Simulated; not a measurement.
Band offset of InP/ZnSe (001) on InP by the potential line-up, from a (001) superlattice of 6 double layers of InP and 6 of ZnSe (both in the zinc blende type), in-plane lattice that of InP; at each interface one plane holds the two cations half and half, in a 2x1 pattern; the cell holds Zn12In12P12Se12. Offsets are the edge of ZnSe less that of InP.

Values marked by level come from PBE (plane waves to 420 eV, PAW); HSE06 (plane waves to 420 eV, PAW). Geometries and values that name no level are of the first. Scalar-relativistic, without spin–orbit coupling; PBE gaps are too small against experiment. Its k-point mesh 3×6×1, Fermi–Dirac width 0.01 eV. HSE06 ran on meshes of its own (5×5×4); its edges and gaps are taken over the mesh and over extra points off it, mostly where PBE has its edges.

| quantity (eV) | InP | ZnSe |
|---|---|---|
| valence edge over the bulk's mean potential (HSE06) | 2.807 | 0.669 |
| conduction edge over the same (HSE06) | 3.991 | 2.585 |

In the superlattice the mean electrostatic potential energy in ZnSe lies +1.416 eV against that in InP (PBE).

Q: Work out the offsets.

A: Valence: 0.669 − (2.807) + (+1.416) = -0.722 eV. Conduction: 2.585 − (3.991) + (+1.416) = +0.010 eV.
